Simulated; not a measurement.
```xyz
32
Lattice="5.8163 -0.0242 -0.0292 -2.9312 5.6363 -0.0182 -0.0464 -0.0563 9.3406" Properties=species:S:1:pos:R:3 pbc="T T T"
Al    -0.0122     1.8929     0.0768
B     -0.3659     2.1863     4.7514
Al    -1.5741     4.6678     0.0015
Al    -1.4817     4.7386     4.4970
B      3.0398     1.2288     0.1556
B      3.0101     1.3715     4.7141
Al     1.4282     4.5263     0.0445
B      1.5217     4.0953     4.7428
Al     1.5038     0.8939     2.3224
Al     1.4722     0.9104     6.8612
B      0.4084     3.3010     2.5887
Al    -0.1092     3.6370     6.9377
B      4.2982     1.6773     2.4784
Al     4.3440     0.7423     6.8741
B      2.5856     4.3877     2.4844
B      2.8610     4.1853     6.9603
N     -0.1536     2.0777     1.9627
N     -0.0764     1.8642     6.2000
N     -2.0729     4.8822     1.7632
N     -1.6312     4.6388     6.3746
N      3.1367     1.4764     1.5905
N      2.9656     1.5800     6.1367
N      1.3262     4.0966     1.8473
N      1.5217     4.4501     6.2044
N      1.8501     0.8154     4.0769
N      1.6109     0.9260     8.8595
N      0.2307     3.4767     4.1233
N     -0.1470     3.5957     8.7724
N      4.2852     1.6556     3.9594
N      4.2510     0.7514     8.7911
N      2.6549     4.2473     3.9277
N      2.7854     3.9732     8.3446
```

All values below come from PBE (plane waves to 420 eV, PAW). Scalar-relativistic, without spin–orbit coupling; PBE gaps are too small against experiment. Its k-point mesh 4×4×2, Fermi–Dirac width 0.01 eV.

Question: Give the composition and order of this alloy cell, and its volume, bond lengths and gap.

Answer: A 32-atom cell of (B,Al)N started in the wurtzite structure, site fractions B 0.500, Al 0.500, short-range order 0.00 in the first shell of the mixed sites (0 is random, a negative value favours unlike neighbours), space group P1 at the end.
- volume per atom: 9.55 Å³
- Al–N bonds: 1.908 Å on average, from 1.774 to 2.160 (32)
- B–N bonds: 1.486 Å on average, from 1.403 to 1.561 (24)
- check of the structure type: not passed: over a tenth of the atoms count other neighbours than the ideal type within 1.2 times their shortest bond (scaled by covalent radii), so no mixing enthalpy is given
- PBE gap over the mesh and listed points off it: 3.15 eV
